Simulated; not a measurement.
Consider RbBr in the rock salt structure (space group Fm-3m, No. 225; a = 7.0177 Å). Axes: x, y, z lie along the cube axes.

All numbers come from PBE, no SOC.

Strains are applied to the cell and any free atomic positions relax.

One change was made to it. Results:

```csv
quantity,base,after
energy relative to the base (free energy F),0 meV/atom,+2.0 meV/atom
band gap,4.19 eV,4.13 eV
```

Question: Which change produced these results?
(A) uniaxial strain ε_zz = +0.50 %
(B) uniaxial strain ε_zz = +2.50 %
(C) uniaxial strain ε_zz = −2.50 %
(D) uniaxial strain ε_zz = −3.00 %
(E) uniaxial strain ε_zz = −1.00 %

Answer: B, uniaxial strain ε_zz = +2.50 %. For comparison, the band gap in the other runs: uniaxial strain ε_zz = +0.50 % gives 4.18 eV; uniaxial strain ε_zz = −2.50 % gives 4.23 eV; uniaxial strain ε_zz = −1.00 % gives 4.21 eV; uniaxial strain ε_zz = −3.00 % gives 4.24 eV.

Stability against distortions was not tested.
